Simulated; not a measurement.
Start of a relaxation of hcp Ti (0 0 1) on Si0.875Ge0.125, ordered (1 1 1), Sb on 2 of 4 substrate sites at each interface (film strained to the substrate, started from cuts of the bulks and a machine-learned relaxation; slabs Sb4Si32Ge4 and Ti28, which can lie off the formulas), prepared with a machine-learned potential:

```yaml
crystal:
  lattice:
    - [7.77865, 0.00000, -0.01952]
    - [-3.88933, 6.73651, 0.03373]
    - [-3.63533, 2.90676, 26.06639]
  atoms:
    - { symbol: Sb, position: [0.08552, 0.19614, 0.03408] }
    - { symbol: Sb, position: [0.61213, 0.69777, 0.03652] }
    - { symbol: Si, position: [0.13123, 0.15993, 0.13300] }
    - { symbol: Si, position: [0.63235, 0.66331, 0.13528] }
    - { symbol: Si, position: [0.55622, 0.26925, 0.02920] }
    - { symbol: Si, position: [0.13380, 0.68600, 0.02701] }
    - { symbol: Si, position: [0.61979, 0.17048, 0.11788] }
    - { symbol: Si, position: [0.13851, 0.66530, 0.11858] }
    - { symbol: Ge, position: [0.81200, 0.48205, 0.15492] }
    - { symbol: Si, position: [0.30684, 0.98006, 0.15392] }
    - { symbol: Si, position: [0.82831, 0.44109, 0.24823] }
    - { symbol: Si, position: [0.32505, 0.94326, 0.24632] }
    - { symbol: Si, position: [0.30152, 0.48419, 0.15812] }
    - { symbol: Si, position: [0.80041, 0.99165, 0.15639] }
    - { symbol: Si, position: [0.32386, 0.43793, 0.24840] }
    - { symbol: Si, position: [0.83004, 0.94636, 0.24720] }
    - { symbol: Ge, position: [0.50130, 0.76231, 0.27824] }
    - { symbol: Si, position: [0.00073, 0.26203, 0.27834] }
    - { symbol: Si, position: [0.52558, 0.72032, 0.37042] }
    - { symbol: Si, position: [0.02272, 0.22247, 0.36870] }
    - { symbol: Si, position: [0.00121, 0.76220, 0.27739] }
    - { symbol: Si, position: [0.50136, 0.26075, 0.27776] }
    - { symbol: Si, position: [0.02236, 0.71688, 0.36885] }
    - { symbol: Si, position: [0.52853, 0.22267, 0.36915] }
    - { symbol: Ge, position: [0.19819, 0.04064, 0.40003] }
    - { symbol: Si, position: [0.69901, 0.54067, 0.40041] }
    - { symbol: Si, position: [0.21777, 0.00183, 0.49308] }
    - { symbol: Si, position: [0.71672, 0.50376, 0.49261] }
    - { symbol: Si, position: [0.70027, 0.04130, 0.39907] }
    - { symbol: Si, position: [0.19844, 0.53950, 0.39883] }
    - { symbol: Si, position: [0.72534, 0.99732, 0.48952] }
    - { symbol: Si, position: [0.22493, 0.49583, 0.48923] }
    - { symbol: Ge, position: [0.89490, 0.32271, 0.51886] }
    - { symbol: Si, position: [0.39346, 0.82263, 0.51248] }
    - { symbol: Sb, position: [0.90600, 0.26173, 0.62341] }
    - { symbol: Sb, position: [0.39748, 0.77087, 0.61076] }
    - { symbol: Si, position: [0.39616, 0.31626, 0.52679] }
    - { symbol: Si, position: [0.89557, 0.81831, 0.52615] }
    - { symbol: Si, position: [0.40683, 0.25910, 0.61836] }
    - { symbol: Si, position: [0.91799, 0.78072, 0.61771] }
    - { symbol: Ti, position: [0.33677, 0.43219, 0.68073] }
    - { symbol: Ti, position: [0.72750, 0.45755, 0.67711] }
    - { symbol: Ti, position: [0.51087, 0.04004, 0.68593] }
    - { symbol: Ti, position: [0.93865, 0.21669, 0.72414] }
    - { symbol: Ti, position: [0.12913, 0.65547, 0.68462] }
    - { symbol: Ti, position: [0.71351, 0.82569, 0.68049] }
    - { symbol: Ti, position: [0.13248, 0.02741, 0.68411] }
    - { symbol: Ti, position: [0.15921, 0.13453, 0.78920] }
    - { symbol: Ti, position: [0.55132, 0.29009, 0.76664] }
    - { symbol: Ti, position: [0.27403, 0.86297, 0.77648] }
    - { symbol: Ti, position: [0.68717, 0.96869, 0.78722] }
    - { symbol: Ti, position: [0.97707, 0.44941, 0.78364] }
    - { symbol: Ti, position: [0.40549, 0.57831, 0.77156] }
    - { symbol: Ti, position: [0.85245, 0.72826, 0.77106] }
    - { symbol: Ti, position: [0.39152, 0.29867, 0.86978] }
    - { symbol: Ti, position: [0.80759, 0.46293, 0.86324] }
    - { symbol: Ti, position: [0.53174, 0.03058, 0.86214] }
    - { symbol: Ti, position: [0.98954, 0.18636, 0.87147] }
    - { symbol: Ti, position: [0.25939, 0.60504, 0.86441] }
    - { symbol: Ti, position: [0.66293, 0.72443, 0.87705] }
    - { symbol: Ti, position: [0.08851, 0.85478, 0.88374] }
    - { symbol: Ti, position: [0.21538, 0.02628, 0.97403] }
    - { symbol: Ti, position: [0.62326, 0.21410, 0.94691] }
    - { symbol: Ti, position: [0.38729, 0.80085, 0.95686] }
    - { symbol: Ti, position: [0.81522, 0.98180, 0.95470] }
    - { symbol: Ti, position: [0.03600, 0.44324, 0.95379] }
    - { symbol: Ti, position: [0.39591, 0.43848, 0.95940] }
    - { symbol: Ti, position: [0.81475, 0.60965, 0.97180] }
```

Level of theory: PBE (plane waves to 420 eV, PAW). Scalar-relativistic, without spin–orbit coupling; the runs are not spin-polarised. Its k-point mesh 4×4×1, Fermi–Dirac width 0.05 eV.

Held fixed: cell quantities a, b, gamma; free forces relaxed under 0.04 eV/Å.

### Question
What does it relax into, and how much energy is released?

### Answer
The energy falls by 2.130 eV, and the end has space group P1.

```yaml
crystal:
  lattice:
    - [7.77690, 0.00149, -0.16614]
    - [-3.88739, 6.73487, 0.19590]
    - [-4.12482, 3.24897, 26.25503]
  atoms:
    - { symbol: Sb, position: [0.09226, 0.28743, 0.02486] }
    - { symbol: Sb, position: [0.61440, 0.78739, 0.03975] }
    - { symbol: Si, position: [0.09247, 0.19857, 0.12614] }
    - { symbol: Si, position: [0.59423, 0.69239, 0.13501] }
    - { symbol: Si, position: [0.46140, 0.12499, 0.03600] }
    - { symbol: Si, position: [0.12090, 0.81200, 0.03275] }
    - { symbol: Si, position: [0.56880, 0.17089, 0.12341] }
    - { symbol: Si, position: [0.09520, 0.70605, 0.12212] }
    - { symbol: Ge, position: [0.76581, 0.49939, 0.15315] }
    - { symbol: Si, position: [0.25943, 0.00694, 0.15872] }
    - { symbol: Si, position: [0.79542, 0.45740, 0.24686] }
    - { symbol: Si, position: [0.28979, 0.96379, 0.24903] }
    - { symbol: Si, position: [0.26181, 0.51496, 0.15625] }
    - { symbol: Si, position: [0.76936, 0.01632, 0.15788] }
    - { symbol: Si, position: [0.29267, 0.45923, 0.24732] }
    - { symbol: Si, position: [0.80369, 0.96820, 0.24846] }
    - { symbol: Ge, position: [0.47290, 0.78088, 0.27796] }
    - { symbol: Si, position: [0.97442, 0.28054, 0.27893] }
    - { symbol: Si, position: [0.50337, 0.72851, 0.37082] }
    - { symbol: Si, position: [0.00109, 0.23213, 0.36881] }
    - { symbol: Si, position: [0.96755, 0.77358, 0.27820] }
    - { symbol: Si, position: [0.47330, 0.28081, 0.27796] }
    - { symbol: Si, position: [0.99736, 0.72241, 0.36932] }
    - { symbol: Si, position: [0.50654, 0.23228, 0.36921] }
    - { symbol: Ge, position: [0.17734, 0.04535, 0.39941] }
    - { symbol: Si, position: [0.67843, 0.54424, 0.40118] }
    - { symbol: Si, position: [0.20479, 0.99743, 0.49188] }
    - { symbol: Si, position: [0.70453, 0.49915, 0.49247] }
    - { symbol: Si, position: [0.68124, 0.04792, 0.39948] }
    - { symbol: Si, position: [0.17790, 0.54449, 0.39963] }
    - { symbol: Si, position: [0.71167, 0.99154, 0.49044] }
    - { symbol: Si, position: [0.21423, 0.49360, 0.49040] }
    - { symbol: Ge, position: [0.88531, 0.31402, 0.52068] }
    - { symbol: Si, position: [0.38287, 0.81698, 0.51447] }
    - { symbol: Sb, position: [0.92595, 0.25801, 0.62361] }
    - { symbol: Sb, position: [0.41293, 0.76106, 0.61142] }
    - { symbol: Si, position: [0.38632, 0.30897, 0.52464] }
    - { symbol: Si, position: [0.88638, 0.80969, 0.52513] }
    - { symbol: Si, position: [0.41796, 0.25854, 0.61476] }
    - { symbol: Si, position: [0.91451, 0.76680, 0.61555] }
    - { symbol: Ti, position: [0.36855, 0.39196, 0.68471] }
    - { symbol: Ti, position: [0.77683, 0.47550, 0.68430] }
    - { symbol: Ti, position: [0.51836, 0.05007, 0.68618] }
    - { symbol: Ti, position: [0.95776, 0.21810, 0.72165] }
    - { symbol: Ti, position: [0.18264, 0.64161, 0.69015] }
    - { symbol: Ti, position: [0.70064, 0.80463, 0.68607] }
    - { symbol: Ti, position: [0.12013, 0.97769, 0.68562] }
    - { symbol: Ti, position: [0.19874, 0.11498, 0.78116] }
    - { symbol: Ti, position: [0.60340, 0.26747, 0.77093] }
    - { symbol: Ti, position: [0.30996, 0.84334, 0.77895] }
    - { symbol: Ti, position: [0.69172, 0.94061, 0.78059] }
    - { symbol: Ti, position: [0.03094, 0.44811, 0.79171] }
    - { symbol: Ti, position: [0.42572, 0.54014, 0.77332] }
    - { symbol: Ti, position: [0.88153, 0.72010, 0.77128] }
    - { symbol: Ti, position: [0.41462, 0.28898, 0.87321] }
    - { symbol: Ti, position: [0.81563, 0.44407, 0.86273] }
    - { symbol: Ti, position: [0.59210, 0.02021, 0.87397] }
    - { symbol: Ti, position: [0.98871, 0.10712, 0.85699] }
    - { symbol: Ti, position: [0.32846, 0.60587, 0.87283] }
    - { symbol: Ti, position: [0.70504, 0.70581, 0.87373] }
    - { symbol: Ti, position: [0.14595, 0.83800, 0.87278] }
    - { symbol: Ti, position: [0.22276, 0.08401, 0.95651] }
    - { symbol: Ti, position: [0.66390, 0.19743, 0.95920] }
    - { symbol: Ti, position: [0.34657, 0.78410, 0.96266] }
    - { symbol: Ti, position: [0.82592, 0.91532, 0.95868] }
    - { symbol: Ti, position: [0.04415, 0.33512, 0.92620] }
    - { symbol: Ti, position: [0.51353, 0.47812, 0.96616] }
    - { symbol: Ti, position: [0.93427, 0.60872, 0.95713] }
```
